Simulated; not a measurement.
# Effect of pressure −2 GPa on MoS2

Consider MoS2 in the 2H-MoS2 type structure (space group P6_3/mmc, No. 194; a = 3.109 Å, c = 11.709 Å; layered, stacked along the Cartesian z axis).

The change: a negative pressure, −2 GPa.

Method: PBEsol-D3(BJ) (PAW, without spin-orbit coupling). Settings: 12×12×3 k-points, 0.05 eV Fermi–Dirac smearing.

```csv
quantity,base,changed,shift
density,5.42 g/cm³,5.24 g/cm³,-0.188 g/cm³
lattice parameter a,3.109 Å,3.127 Å,+0.018 Å
c/a ratio,3.766,3.836,+0.070
shortest interatomic distance,2.380 Å,2.387 Å,+0.0064 Å
enthalpy H = E + PV relative to the base's energy,–,-0.21 eV/atom,–
band gap,0.52 eV,0.69 eV,+0.163 eV
gap character,"indirect, Γ → K–Γ (44 % along)","indirect, Γ → K–Γ (44 % along)",–
smallest direct gap,1.79 eV,1.76 eV,-0.037 eV
mean gap deformation potential ΔEg/Δln V,–,+4.6 eV,–
width of the top valence band,1.88 eV,1.77 eV,-0.11 eV
hole mass,"1.1 mₑ along c, 0.50 mₑ across (at Γ)","1.0 mₑ along c, 0.60 mₑ across (at Γ)",–
"valence-band top at Γ (three highest levels, from the VBM)","0.00, -0.96, -1.60 eV","0.00, -1.09, -1.42 eV",–
```

Final structure:

```
MoS2
1.0
    3.12667     0.00000     0.00000
   -1.56333     2.70777     0.00000
    0.00000     0.00000    11.99301
Mo S
2 4
Direct
  0.33333   0.66667   0.25000
  0.66667   0.33333   0.75000
  0.33333   0.66667   0.61982
  0.66667   0.33333   0.11982
  0.66667   0.33333   0.38018
  0.33333   0.66667   0.88018
```

Load acts through the strain it causes; cell and atoms are relaxed under it. Masses are band curvatures over ±0.01 Å⁻¹ around the edge. Stability against distortions was not tested.
